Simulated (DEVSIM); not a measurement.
System: TiN/SiON/n-In0.53Ga0.47As capacitor, at 300 K.

```
layer (left to right)        material  thickness (nm)  Nd (cm⁻³)
---------------------  --------------  --------------  ---------
1                                SiON            9.20          -
2                      In0.53Ga0.47As            9100     3.9e15
```

Metal gate on the left, work function 4.7 eV. Fixed charge at the semiconductor interface -2.9e11 cm⁻² (in units of +e); no interface traps.

Constants are typed, rounded textbook-type inputs, not results; the design itself was drawn at random and stands for no fabricated device. Values at 300 K.

```
parameter      SiON  In0.53Ga0.47As
-------------  ----  --------------
gap (eV)          7            0.74
affinity (eV)   1.4            4.51
permittivity    5.5            13.9
Nc (cm⁻³)         -          2.1e17
Nv (cm⁻³)         -          7.7e18
```

DEVSIM, 1D Poisson equation in equilibrium, Boltzmann statistics, complete ionisation; no quantum confinement or tunnelling. Metal contacts follow the ideal Schottky-Mott rule: no Fermi-level pinning, no interface dipoles.

The substrate doping was swept, all else fixed.

```csv
substrate doping (cm^-3),threshold voltage (band bending 2φF) (V),flat-band voltage (V),minimum of the low-frequency capacitance (μF/cm²)
2e14,-0.20,0.10,0.0108
3.9e14,[?],0.12,[?]
7.8e14,-0.24,0.13,0.0178
2e15,-0.28,0.16,0.0254
3.9e15,-0.32,0.17,0.0336
7.8e15,-0.36,0.19,0.0438
```

Some entries are withheld; supply them.


- 3.9e14, threshold voltage (band bending 2φF) (V): -0.22
- 3.9e14, minimum of the low-frequency capacitance (μF/cm²): 0.0135
